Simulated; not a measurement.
Start of a relaxation of (Ge)7/(GaAs)11 zinc blende (110) superlattice on InP:

```yaml
crystal:
  lattice:
    - [4.21475, 0.00000, 0.00000]
    - [0.00000, 5.95575, 0.00000]
    - [0.00000, 0.00000, 35.70268]
  atoms:
    - { symbol: Ge, position: [0.00000, 0.00000, 0.00000] }
    - { symbol: Ge, position: [0.50000, 0.25000, 0.00000] }
    - { symbol: Ge, position: [0.50000, 0.50000, 0.05566] }
    - { symbol: Ge, position: [0.00000, 0.75000, 0.05566] }
    - { symbol: Ge, position: [0.00000, 0.00000, 0.11132] }
    - { symbol: Ge, position: [0.50000, 0.25000, 0.11132] }
    - { symbol: Ge, position: [0.50000, 0.50000, 0.16698] }
    - { symbol: Ge, position: [0.00000, 0.75000, 0.16698] }
    - { symbol: Ge, position: [0.00000, 0.00000, 0.22263] }
    - { symbol: Ge, position: [0.50000, 0.25000, 0.22263] }
    - { symbol: Ge, position: [0.50000, 0.50000, 0.27829] }
    - { symbol: Ge, position: [0.00000, 0.75000, 0.27829] }
    - { symbol: Ge, position: [0.00000, 0.00000, 0.33395] }
    - { symbol: Ge, position: [0.50000, 0.25000, 0.33395] }
    - { symbol: Ga, position: [0.50000, 0.50000, 0.38952] }
    - { symbol: As, position: [0.00000, 0.75000, 0.38952] }
    - { symbol: Ga, position: [0.00000, 0.00000, 0.44502] }
    - { symbol: As, position: [0.50000, 0.25000, 0.44502] }
    - { symbol: Ga, position: [0.50000, 0.50000, 0.50050] }
    - { symbol: As, position: [0.00000, 0.75000, 0.50050] }
    - { symbol: Ga, position: [0.00000, 0.00000, 0.55600] }
    - { symbol: As, position: [0.50000, 0.25000, 0.55600] }
    - { symbol: Ga, position: [0.50000, 0.50000, 0.61149] }
    - { symbol: As, position: [0.00000, 0.75000, 0.61149] }
    - { symbol: Ga, position: [0.00000, 0.00000, 0.66698] }
    - { symbol: As, position: [0.50000, 0.25000, 0.66698] }
    - { symbol: Ga, position: [0.50000, 0.50000, 0.72247] }
    - { symbol: As, position: [0.00000, 0.75000, 0.72247] }
    - { symbol: Ga, position: [0.00000, 0.00000, 0.77796] }
    - { symbol: As, position: [0.50000, 0.25000, 0.77796] }
    - { symbol: Ga, position: [0.50000, 0.50000, 0.83345] }
    - { symbol: As, position: [0.00000, 0.75000, 0.83345] }
    - { symbol: Ga, position: [0.00000, 0.00000, 0.88894] }
    - { symbol: As, position: [0.50000, 0.25000, 0.88894] }
    - { symbol: Ga, position: [0.50000, 0.50000, 0.94443] }
    - { symbol: As, position: [0.00000, 0.75000, 0.94443] }
```

All values below come from PBE (plane waves to 420 eV, PAW). Scalar-relativistic, without spin–orbit coupling. Its k-point mesh 7×5×1, Fermi–Dirac width 0.01 eV.

Held fixed: cell quantities a, b, angles; free forces relaxed under 0.02 eV/Å.

Question: What does it relax into, and how much energy is released?

Answer: The energy falls by 0.185 eV, and the end has space group Pmm2, which the start had and the run cannot lower.

```yaml
crystal:
  lattice:
    - [4.21475, 0.00000, 0.00000]
    - [0.00000, 5.95575, 0.00000]
    - [0.00000, 0.00000, 36.09253]
  atoms:
    - { symbol: Ge, position: [0.00000, 0.99714, 0.00070] }
    - { symbol: Ge, position: [0.50000, 0.24065, 0.99922] }
    - { symbol: Ge, position: [0.50000, 0.48805, 0.05561] }
    - { symbol: Ge, position: [0.00000, 0.73231, 0.05554] }
    - { symbol: Ge, position: [0.00000, 0.99062, 0.11113] }
    - { symbol: Ge, position: [0.50000, 0.23465, 0.11142] }
    - { symbol: Ge, position: [0.50000, 0.49044, 0.16698] }
    - { symbol: Ge, position: [0.00000, 0.73456, 0.16698] }
    - { symbol: Ge, position: [0.00000, 0.99062, 0.22283] }
    - { symbol: Ge, position: [0.50000, 0.23465, 0.22253] }
    - { symbol: Ge, position: [0.50000, 0.48805, 0.27834] }
    - { symbol: Ge, position: [0.00000, 0.73231, 0.27842] }
    - { symbol: Ge, position: [0.00000, 0.99714, 0.33325] }
    - { symbol: Ge, position: [0.50000, 0.24065, 0.33473] }
    - { symbol: Ga, position: [0.50000, 0.50424, 0.38903] }
    - { symbol: As, position: [0.00000, 0.75171, 0.39006] }
    - { symbol: Ga, position: [0.00000, 0.01329, 0.44528] }
    - { symbol: As, position: [0.50000, 0.25660, 0.44550] }
    - { symbol: Ga, position: [0.50000, 0.51071, 0.50096] }
    - { symbol: As, position: [0.00000, 0.75475, 0.50052] }
    - { symbol: Ga, position: [0.00000, 0.01049, 0.55605] }
    - { symbol: As, position: [0.50000, 0.25470, 0.55626] }
    - { symbol: Ga, position: [0.50000, 0.51036, 0.61162] }
    - { symbol: As, position: [0.00000, 0.75469, 0.61152] }
    - { symbol: Ga, position: [0.00000, 0.01040, 0.66698] }
    - { symbol: As, position: [0.50000, 0.25466, 0.66698] }
    - { symbol: Ga, position: [0.50000, 0.51036, 0.72233] }
    - { symbol: As, position: [0.00000, 0.75469, 0.72243] }
    - { symbol: Ga, position: [0.00000, 0.01049, 0.77790] }
    - { symbol: As, position: [0.50000, 0.25470, 0.77769] }
    - { symbol: Ga, position: [0.50000, 0.51071, 0.83299] }
    - { symbol: As, position: [0.00000, 0.75475, 0.83343] }
    - { symbol: Ga, position: [0.00000, 0.01329, 0.88867] }
    - { symbol: As, position: [0.50000, 0.25660, 0.88845] }
    - { symbol: Ga, position: [0.50000, 0.50424, 0.94492] }
    - { symbol: As, position: [0.00000, 0.75171, 0.94389] }
```
